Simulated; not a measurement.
Starting structure for Co on the 1x1 (0001) surface of hcp Co, ferromagnetic, one in a 2x2 cell, started at the site 'hollow Co-Co-Co'.

```
CELL_PARAMETERS angstrom
      4.98583     0.00000     0.00000
     -2.49292     4.31786     0.00000
      0.00000     0.00000    25.50000
ATOMIC_POSITIONS crystal
  Co 0.33333 0.16667 0.38286
  Co 0.33333 0.66667 0.38286
  Co 0.83333 0.16667 0.38286
  Co 0.83333 0.66667 0.38286
  Co 0.16667 0.33333 0.45946
  Co 0.16667 0.83333 0.45946
  Co 0.66667 0.33333 0.45946
  Co 0.66667 0.83333 0.45946
  Co 0.33333 0.16667 0.54054
  Co 0.33333 0.66667 0.54054
  Co 0.83333 0.16667 0.54054
  Co 0.83333 0.66667 0.54054
  Co 0.16667 0.33333 0.61714
  Co 0.16667 0.83333 0.61714
  Co 0.66667 0.33333 0.61714
  Co 0.66667 0.83333 0.61714
  Co 0.00000 0.50000 0.70106
```

The numbers are results of PBE (plane waves to 420 eV, PAW), not measurements.

Slab: 17 atoms, 6.0 Å thick at the start under the adsorbate (thin: gaps and levels are the slab's own); k 7x7x1, smearing 0.1 eV, dipole-corrected; 8 atoms held, the rest relaxed; held to the start's symmetry, so lower structures may exist; spin-polarised, no spin-orbit, no U, no dispersion correction. Held atoms (counted from 1): 1, 2, 3, 4, 5, 6, 7, 8.

Which atoms move most when this structure relaxes, how far, and what energy is gained?

the energy falls by 0.62 eV. The run ends with a moment of 28.9 μB a cell. At the end it is bonded to 3 Co. In PBE this state lies 0.10 eV over the lowest of the starts that converged ('bridge Co-Co (span 2.5 Å)'). Moves over a fifth of the largest (Å, atoms counted from 1):

```csv
atom,Δx,Δy,Δz
Co17,0.00,0.00,-0.42
```

Path of the relaxation:

| step | E − E_final (eV) | largest force component (eV/Å) |
|---|---|---|
| 1 | 0.620 | 2.240 |
| 2 | 0.204 | 1.538 |
| 3 | 0.047 | 0.617 |
| 4 | 0.008 | 0.357 |
| 5 | 0.000 | 0.029 |
| 6 | 0.000 | 0.029 |
